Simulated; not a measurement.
BaSnO$_{3}$ has the cubic space group Pm-3m (No. 221), the cubic perovskite structure, Pearson symbol cP5. Conventional cell: a = b = c = 4.083 Å, α = β = γ = 90.00°. Ba on 1a has 12 O at 2.887 Å (cuboctahedral). Sn on 1b is coordinated by 6 O at 2.041 Å (octahedral). O on 3c is surrounded by 2 Sn at 2.041 Å and 4 Ba at 2.887 Å (octahedral). (Neighbours: up to the widest gap in distance over summed covalent radii, below 1.35, at either atom; cation-cation and far metal-metal contacts left out.)

The cell is fixed at its relaxed static size. Melting and transitions to other phases are not modelled.

**Question.** Is this phase dynamically stable in the harmonic approximation, and at 300, 1000 K by the stochastic self-consistent harmonic approximation in a 2×2×2 supercell, LDA? Give the softest mode in each case.

**Answer.** Harmonic: softest mode 42i cm⁻¹ at q = (0.50, 0.50, 0.50), so unstable at the wave vectors of the supercell. 300 K: locally stable, softest second derivative of the free energy 71 cm⁻¹ (error under 1) at q = (0.50, 0.50, 0.50), at 1.9 GPa in this cell. 1000 K: locally stable, softest second derivative of the free energy 96 cm⁻¹ (error under 1) at q = (0.00, 0.50, 0.50), at 4.7 GPa in this cell. A stable verdict is local, and a supercell this small can stiffen soft modes, so the symmetric phase can look stable where the real crystal is distorted. The verdict is statistical, holds for these wave vectors and this fixed cell alone, and errs towards stability where frames are few. Wave vectors are fractions of the primitive cell's reciprocal vectors.
